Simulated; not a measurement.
Substrate model: C(111) 1x1 surface, 12 top atoms, 3 bilayers, bottom bilayer H-capped and fixed, every top atom capped by H; cell 7.5 x 8.7 Å; about 5 Å thick over the host's atoms, 36 atoms held. Method: PBE-D3(BJ) (plane waves to 420 eV, PAW). k mesh 2 x 1 x 1. The slab states were run without spin polarisation. A thicker slab, a larger cell or a denser mesh can move such energies by a tenth of an eV or more. Energies are static: no zero-point or thermal part. Each state was relaxed from one prepared geometry.

One Cl2 a cell is brought to C(111):H. Relaxed result near the molecule:

```
atom    x (Å)  y (Å)   z (Å)
------  -----  -----  ------
H(30)   0.001  4.354   7.817
H(31)   1.259  6.530   7.818
H(62)   2.515  4.352   7.816
H(63)   3.771  6.530   7.817
Cl(u0)  2.728  5.679  10.497
Cl(u1)  1.285  4.203  10.541
```

Q: What is the adsorption energy against the free Cl2 and the slab before, and how much of it is dispersion?

A: -0.24 eV (negative: bound); the D3 term gives -0.22 eV of it. Its closest contacts to the rest of the cell: Cl(u1)...H(62) 2.99 Å, Cl(u0)...H(62) 3.00 Å, Cl(u0)...H(63) 3.00 Å.
